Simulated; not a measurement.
The reference is Li in the bcc (W type) structure (space group Im-3m, No. 229; a = 3.435 Å).

(Cell as relaxed with PBE.)

Levels (PAW): PBE (420 eV, spin-orbit coupling left out); r2SCAN (500 eV, no SOC).

Each level relaxes its own structure.

```
base                      PBE    r2SCAN
-------------------  --------  --------
volume per atom      20.27 Å³  21.03 Å³
lattice parameter a   3.435 Å   3.477 Å
band gap                 zero      zero
```

Now apply this change: K replaces 25.0 % of the Li, ordered in a cell of 4 atoms (starting symmetry Cmmm) and fully relaxed.

```
quantity                      PBE  r2SCAN
---------------  ----------------  ------
volume per atom          31.73 Å³     [?]
space group      P4/mmm (No. 123)     [?]
```

Problem. Predict the r2SCAN column.

Solution. 
- volume per atom, r2SCAN: 32.77 Å³
- space group, r2SCAN: P4/mmm (No. 123)

PBE's volume per atom lies 1.048 Å³ below r2SCAN's (3.2 %); the two agree on the space group. Neither level is exact; r2SCAN is the comparison here, not a measurement.

These are small ordered cells, not random alloys; other orderings at the same x differ. Stability against distortions was not tested. Under x(K) = 0.25, 4 atoms, Cmmm and x(K) = 0.25, 4 atoms, Cmmm the cell changed shape so far that it is another structure.
